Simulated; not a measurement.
(MgO)7/(ZnO)5 rock salt (110) superlattice on MgO (ZnO held in this type, which need not be the stable form)

A (110) superlattice of 7 layers of MgO and 5 of ZnO (both in the rock salt type), in-plane lattice that of MgO; the cell holds Mg7O12Zn5 (ZnO held in this type, which need not be the stable form). Offsets are the edge of ZnO less that of MgO.

Methods: PBE (plane waves to 420 eV, PAW); HSE06 (plane waves to 420 eV, PAW). Geometries and values that name no level are of the first. No spin–orbit coupling; PBE gaps are too small against experiment. Its k-point mesh 8×6×2, Fermi–Dirac width 0.01 eV. HSE06 ran on meshes of its own (7×5×7, 7×5×6); its edges and gaps are taken over the mesh and over extra points off it, mostly where PBE has its edges.

- period = 18.29 Å
- in-plane lattice vector = 3.008 Å
- strain of bulk ZnO held on this lattice, in plane and along the normal = -1.76 %, then +1.70 %
- PBE gap of the superlattice over the mesh and listed points off it = 1.82 eV
- valence offset, ZnO less MgO (PBE) = +0.84 eV
- valence offset, ZnO less MgO (HSE06 edges on the PBE line-up) = +0.79 eV

```yaml
crystal:
  lattice:
    - [3.00776, 0.00000, 0.00000]
    - [0.00000, 4.25361, 0.00000]
    - [0.00000, 0.00000, 18.29036]
  atoms:
    - { symbol: Mg, position: [0.00000, 0.00000, 0.99933] }
    - { symbol: O, position: [0.00000, 0.50000, 0.00162] }
    - { symbol: Mg, position: [0.50000, 0.50000, 0.08252] }
    - { symbol: O, position: [0.50000, 0.00000, 0.08203] }
    - { symbol: Mg, position: [0.00000, 0.00000, 0.16436] }
    - { symbol: O, position: [0.00000, 0.50000, 0.16458] }
    - { symbol: Mg, position: [0.50000, 0.50000, 0.24671] }
    - { symbol: O, position: [0.50000, 0.00000, 0.24671] }
    - { symbol: Mg, position: [0.00000, 0.00000, 0.32906] }
    - { symbol: O, position: [0.00000, 0.50000, 0.32884] }
    - { symbol: Mg, position: [0.50000, 0.50000, 0.41091] }
    - { symbol: O, position: [0.50000, 0.00000, 0.41139] }
    - { symbol: Mg, position: [0.00000, 0.00000, 0.49409] }
    - { symbol: O, position: [0.00000, 0.50000, 0.49180] }
    - { symbol: Zn, position: [0.50000, 0.50000, 0.57683] }
    - { symbol: O, position: [0.50000, 0.00000, 0.57563] }
    - { symbol: Zn, position: [0.00000, 0.00000, 0.66142] }
    - { symbol: O, position: [0.00000, 0.50000, 0.66169] }
    - { symbol: Zn, position: [0.50000, 0.50000, 0.74671] }
    - { symbol: O, position: [0.50000, 0.00000, 0.74671] }
    - { symbol: Zn, position: [0.00000, 0.00000, 0.83200] }
    - { symbol: O, position: [0.00000, 0.50000, 0.83173] }
    - { symbol: Zn, position: [0.50000, 0.50000, 0.91659] }
    - { symbol: O, position: [0.50000, 0.00000, 0.91779] }
```
